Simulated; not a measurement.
Consider a 16-atom cell of In(As,Sb) started in the zinc blende structure, site fractions As 0.375, Sb 0.625, short-range order -0.07 in the first shell of the mixed sites (0 is random, a negative value favours unlike neighbours), space group R3m at the end, an ordered arrangement that its symmetry holds. Its start:

```yaml
crystal:
  lattice:
    - [0.00028, 6.46608, 6.46608]
    - [6.46636, 0.00000, 6.46636]
    - [6.46636, 6.46636, 0.00000]
  atoms:
    - { symbol: In, position: [0.97738, 0.00848, 0.00848] }
    - { symbol: In, position: [0.97738, 0.00848, 0.50566] }
    - { symbol: In, position: [0.97738, 0.50566, 0.00848] }
    - { symbol: In, position: [0.99854, 0.50049, 0.50049] }
    - { symbol: In, position: [0.51984, 0.99339, 0.99339] }
    - { symbol: In, position: [0.51577, 0.01317, 0.48553] }
    - { symbol: In, position: [0.51577, 0.48553, 0.01317] }
    - { symbol: In, position: [0.51577, 0.48553, 0.48553] }
    - { symbol: Sb, position: [0.13416, 0.12195, 0.12195] }
    - { symbol: Sb, position: [0.13191, 0.11805, 0.62502] }
    - { symbol: Sb, position: [0.13191, 0.62502, 0.11805] }
    - { symbol: Sb, position: [0.13191, 0.62502, 0.62502] }
    - { symbol: As, position: [0.61909, 0.12505, 0.12505] }
    - { symbol: As, position: [0.61909, 0.12505, 0.63080] }
    - { symbol: As, position: [0.61909, 0.63080, 0.12505] }
    - { symbol: Sb, position: [0.61503, 0.62832, 0.62832] }
```

The mixing enthalpy is taken against the end members in the zinc blende type, relaxed in the same cell and mesh.

Levels used, each named beside its values: PBE (plane waves to 420 eV, PAW); HSE06 (plane waves to 420 eV, PAW). Geometries and values that name no level are of the first. Scalar-relativistic, without spin–orbit coupling; with elements this heavy it can move edges by tenths of an eV. Its k-point mesh 4×4×4, Fermi–Dirac width 0.01 eV. HSE06 ran on meshes of its own (3×3×3); its edges and gaps are taken over the mesh and over extra points off it, mostly where PBE has its edges.

```csv
end member,weight,volume per atom (Å³),PBE gap (eV)
InAs,0.375,29.65,0.00
InSb,0.625,36.43,0.00
```

Q: Predict the alloy's volume, bond lengths, mixing enthalpy and gap.

A: 
* **volume per atom**: 33.89 Å³
* **In–Sb bonds**: 2.845 Å on average, from 2.810 to 2.889 (20)
* **As–In bonds**: 2.736 Å on average, from 2.699 to 2.774 (12)
* **mixing enthalpy per site of the mixed sublattice**: 44 meV
* **departure of the mean lattice parameter from Vegard's line**: under 0.15 %, inside the noise of the relaxations
* **PBE gap over the mesh and listed points off it**: closed or nearly so
* **HSE06 gap (3×3×3 mesh)**: closed
